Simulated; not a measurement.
A zone-centre phonon calculation of Bi2Te2Se (R-3m, 5 atoms in the cell) with the program.

Method: LDA (PW92), default PAW files made with PBE (plane waves).

```xyz
5
Lattice="2.1675 1.2514 10.6173 -2.1675 1.2514 10.6173 0.0000 -2.5028 10.6173" Properties=species:S:1:pos:R:3 pbc="T T T"
Bi     0.0000     0.0000    19.3750
Bi     0.0000     0.0000    12.4770
Te     0.0000     0.0000     6.9947
Te     0.0000     0.0000    24.8573
Se     0.0000     0.0000     0.0000
```

Reference input (self-consistent single point, DFT, LDA (PW92), plane waves, default PAW files made with PBE): basis.ecutwfc = 420 eV; kpoints.mp_grid.grid = 5 5 5; hamiltonian.xc = lda; hamiltonian.pseudopotentials = {kind: paw} (the program's default PAW files); scf.occupations.method = fixed. This run's input differs from it in these lines:

```diff
@@ -20,6 +20,6 @@
   occupations: { method: fixed }
-output:
-  forces: true
-  eigenvalues: true
-  stress: true
+phonons:
+  method: dfpt
+  dielectric: true
+  rigid_motions: translations
```

Output, abridged:

```
SCF iter   1: F=—  HF=-43210.627200 eV  |F-HF|=—  |Δ(HF+E_count)|=         —  Δρ=3.92e-3  dr2=3.34e-2  ethr=1.77e-3  ⟨swp⟩=5.0  Hψ=6105  notcnv=0  defer=207
all-band conjugate gradients solve this SCF's bands
preconditioner: auto → Resta (q_TF=auto, 2.390 Å⁻¹)
SCF iter   2: F=—  HF=-43210.618829 eV  |F-HF|=—  |Δ(HF+E_count)|=   8.37e-3  Δρ=2.11e-3  dr2=7.34e-3  ethr=4.28e-5  ⟨swp⟩=3.2  Hψ=2669  notcnv=0  defer=231
   [... lines left out ...]
SCF iter   7: F=—  HF=-43210.617409 eV  |F-HF|=—  |Δ(HF+E_count)|=   1.34e-4  Δρ=6.92e-6  dr2=1.45e-7  ethr=1.34e-9  ⟨swp⟩=2.0  Hψ=3235  notcnv=0  defer=71
SCF iter   8: F=—  HF=-43210.617409 eV  |F-HF|=—  |Δ(HF+E_count)|=   2.29e-8  Δρ=1.89e-6  dr2=1.32e-8  ethr=1.86e-10  ⟨swp⟩=2.0  Hψ=3291  notcnv=0  defer=71
SCF iter   9: F=—  HF=-43210.617409 eV  |F-HF|=—  |Δ(HF+E_count)|=   4.38e-9  Δρ=5.88e-7  dr2=7.15e-10  ethr=1.69e-11  ⟨swp⟩=2.0  Hψ=3249  notcnv=0  defer=71
SCF iter  10: F=-43210.617409 eV  HF=-43210.617409 eV  |F-HF|=2.91e-11  |Δ(HF+E_count)|=  2.18e-10  Δρ=1.74e-7  dr2=6.88e-11  ethr=1.00e-12  ⟨swp⟩=15.4  Hψ=13027  notcnv=0
SCF 1 converged in 10 iterations: F = -43210.617409 eV  dr2 = 6.88e-11
DFPT response loops at Γ: preconditioner auto → Resta (q_TF=auto, 2.390 Å⁻¹)  ε∞=12.7 (no band partly filled) …
── the response to a field inside a basis, on 10×10×10 k-points: an SCF that follows is theirs, and a resumed run solves both again ──
Crystal: 5 atoms, lattice volume = 172.785 Å³
Bands: 40, of which v1, the nominal top of the filled ones, is band 39 counted from 1 (38 counted from 0)
k-points: 110
Initial density: handed on by an earlier stage of this run
Initial wavefunctions: pseudopotential atomic-orbital guess (no wavefunctions were taken with the density)
Eigensolver: Dense (110 Hₖ)
   [... lines left out ...]
WARN: field response: ε∞ stands inside a basis, on 10×10×10 points …
Free energy (F): -43210.617409 eV
Fermi energy:    7.509048 eV
   [... lines left out ...]
         32.86      2             0.0000
         50.89      1             0.0000
         67.45      1            22.6838
   [... 7 lines left out ...]
  optical modes at Γ + LO–TO along q̂ = [0.0000, 0.0000, 1.0000]:
      ω (cm⁻¹)  modes    IR ((D/Å)²/amu)
         32.86      2             0.0000
         50.89      1             0.0000
         67.45      2            45.3675
   [... 5 lines left out ...]
```

The run's two SCFs converged in 16 iterations in total. 

Summary of the result:
```
Quantity                                                                                                                                           Value
----------------------------------------------------------------------------------------  --------------------------------------------------------------
Free energy E − TS (on the zero of these files)                                                                                           -43210.6174 eV
Top of the valence band (on the code's own zero)                                                                                                 7.51 eV
Gap on the k-point mesh                                                                                                                          0.37 eV
Zone-centre frequencies (cm⁻¹; negative means imaginary)                                  0, 0, 0, 33, 33, 51, 67, 67, 103, 103, 111, 111, 127, 133, 144
ε∞ on 10×10×10 k-points, which may be far from converged in small-gap cells (xx, yy, zz)                                                25.3, 25.3, 13.9
Born charges at this mesh (mean of the diagonal, e)                                                       Bi 4.93, Bi 4.93, Te -2.54, Te -2.54, Se -4.79
```

The starting cell comes from a database of computed structures (which also holds hypothetical and non-ambient phases and stackings), without a prior relaxation at this level. It is stretched for LDA: the pressure is about -3.1 GPa, and forces of 0.21 eV/Å are left on the Te atoms, so the frequencies are not those of the relaxed crystal. Its lattice was rescaled by up to half a per cent. Spin-orbit coupling is off. The frequencies listed for the zone centre hold no LO-TO term.

Cost on one core of a shared machine: roughly 30 min.

Keys are those of the program.
